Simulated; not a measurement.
A computed series for Pb: point defects

Start from a 12-atom supercell of Pb in the fcc (Cu type) structure (space group Fm-3m, No. 225; a = 5.034 Å) at its relaxed geometry.

One neutral defect a cell, atoms relaxed at fixed cell.

Method: PBE, PAW, cutoff 420 eV, no SOC.

```json
[
 {"change": "perfect supercell", "largest displacement of a host atom from its site in the perfect cell": "–", "pressure": "0.1 GPa"},
 {"change": "Pd on a Pb site, symmetric start (arrangement A)", "largest displacement of a host atom from its site in the perfect cell": "0.23 Å", "pressure": "-2.1 GPa"},
 {"change": "Pd on a Pb site (arrangement B)", "largest displacement of a host atom from its site in the perfect cell": "1.14 Å", "pressure": "-0.6 GPa"},
 {"change": "Ge on a Pb site", "largest displacement of a host atom from its site in the perfect cell": "0.13 Å", "pressure": "-0.9 GPa"}
]
```

In so small a cell the defect repeats every few ångströms: this is an ordered compound, not a dilute defect. Defects with a symmetric start kept the site's symmetry and may sit on a saddle; the others started slightly shaken. The final runs are not spin-polarised.
